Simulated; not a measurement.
# Ca2ZnN2 (I4/mmm, No. 139)

Level of theory: LDA (PAW).

Settings: plane-wave cutoff 500 eV, 16×16×16 k mesh, gaussian smearing 0.02 eV, scalar-relativistic PAW data made under PBE.

Cell (relaxed at this level):

```yaml
crystal:
  lattice:
    - [-1.75004, 1.75004, 6.14669]
    - [1.75004, -1.75004, 6.14669]
    - [1.75004, 1.75004, -6.14669]
  atoms:
    - { symbol: Ca, position: [0.66304, 0.66304, 0.00000] }
    - { symbol: Ca, position: [0.33696, 0.33696, 0.00000] }
    - { symbol: Zn, position: [0.00000, 0.00000, 0.00000] }
    - { symbol: N, position: [0.85374, 0.85374, 0.00000] }
    - { symbol: N, position: [0.14626, 0.14626, 0.00000] }
```

* **band gap**: 0.61 eV (on the SCF k mesh)

Measured, for comparison: band gap 1.6 eV (temperature not stated, not corrected to a static lattice; as tabulated in Kumar and Gautam (2023), arXiv:2209.12458). Computed (rounded) less measured: band gap -0.99 eV.

Note: the volume lies 7 % below that of the published cell.

Static lattice: no zero-point or thermal effects.
